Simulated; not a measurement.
**(Si,Ge)2N2O: GeN$_{2}$OSi**

A 40-atom cell of (Si,Ge)2N2O started in the sinoite (Si2N2O type) structure, site fractions Si 0.500, Ge 0.500, short-range order 0.00 in the first shell of the mixed sites (0 is random, a negative value favours unlike neighbours), space group P1 at the end.

Levels used, each named beside its values: PBE (plane waves to 420 eV, PAW); PBE with spin-orbit coupling (plane waves to 420 eV, PAW). Geometries and values that name no level are of the first. Values not marked SOC have no spin–orbit coupling; PBE gaps are too small against experiment. Its k-point mesh 3×3×3, Fermi–Dirac width 0.01 eV.

```
Quantity                                                                                   Value
--------------------------------------------------  --------------------------------------------
volume per atom                                                                         13.17 Å³
Ge–N bonds                                          1.837 Å on average, from 1.819 to 1.862 (24)
N–Si bonds                                          1.750 Å on average, from 1.729 to 1.765 (24)
Ge–O bonds                                           1.778 Å on average, from 1.773 to 1.788 (8)
O–Si bonds                                           1.641 Å on average, from 1.634 to 1.645 (8)
PBE gap over the mesh and listed points off it                                           3.49 eV
PBE+SOC gap over the mesh and listed points off it                                       3.49 eV
```

```yaml
crystal:
  lattice:
    - [0.01471, 5.67694, 5.03287]
    - [0.01410, -5.67298, 5.02840]
    - [9.22534, 0.00049, 0.02630]
  atoms:
    - { symbol: Ge, position: [0.21705, 0.06223, 0.17467] }
    - { symbol: Ge, position: [0.72337, 0.56485, 0.17052] }
    - { symbol: Ge, position: [0.95752, 0.30357, 0.67734] }
    - { symbol: Si, position: [0.46160, 0.80811, 0.68349] }
    - { symbol: Si, position: [0.30922, 0.45757, 0.82129] }
    - { symbol: Si, position: [0.80360, 0.95503, 0.82196] }
    - { symbol: Si, position: [0.06122, 0.71326, 0.32577] }
    - { symbol: Ge, position: [0.56698, 0.22062, 0.33297] }
    - { symbol: Si, position: [0.20961, 0.05765, 0.82314] }
    - { symbol: Si, position: [0.70252, 0.55544, 0.82015] }
    - { symbol: Si, position: [0.96817, 0.31669, 0.32589] }
    - { symbol: Ge, position: [0.46527, 0.81176, 0.33282] }
    - { symbol: Ge, position: [0.31002, 0.46901, 0.17186] }
    - { symbol: Ge, position: [0.81688, 0.97172, 0.17341] }
    - { symbol: Ge, position: [0.05875, 0.71348, 0.67727] }
    - { symbol: Si, position: [0.55249, 0.20611, 0.68330] }
    - { symbol: N, position: [0.38326, 0.25113, 0.21030] }
    - { symbol: N, position: [0.89128, 0.75300, 0.20855] }
    - { symbol: N, position: [0.12753, 0.49185, 0.71367] }
    - { symbol: N, position: [0.61604, 0.99425, 0.72075] }
    - { symbol: N, position: [0.99318, 0.10243, 0.78187] }
    - { symbol: N, position: [0.49123, 0.61681, 0.78574] }
    - { symbol: N, position: [0.76040, 0.38023, 0.29162] }
    - { symbol: N, position: [0.24200, 0.86938, 0.29103] }
    - { symbol: N, position: [0.36450, 0.24317, 0.78578] }
    - { symbol: N, position: [0.85455, 0.74126, 0.78145] }
    - { symbol: N, position: [0.11915, 0.50218, 0.28873] }
    - { symbol: N, position: [0.63135, 0.00011, 0.29537] }
    - { symbol: N, position: [0.00180, 0.14407, 0.20849] }
    - { symbol: N, position: [0.50257, 0.63012, 0.21067] }
    - { symbol: N, position: [0.73271, 0.36687, 0.71732] }
    - { symbol: N, position: [0.25314, 0.87620, 0.71801] }
    - { symbol: O, position: [0.96836, 0.23955, 0.49147] }
    - { symbol: O, position: [0.46803, 0.73827, 0.51534] }
    - { symbol: O, position: [0.71690, 0.48840, 0.98892] }
    - { symbol: O, position: [0.21544, 0.98926, 0.99172] }
    - { symbol: O, position: [0.48687, 0.21474, 0.51396] }
    - { symbol: O, position: [0.98894, 0.71779, 0.49267] }
    - { symbol: O, position: [0.23765, 0.46659, 0.98912] }
    - { symbol: O, position: [0.73978, 0.96615, 0.99158] }
```
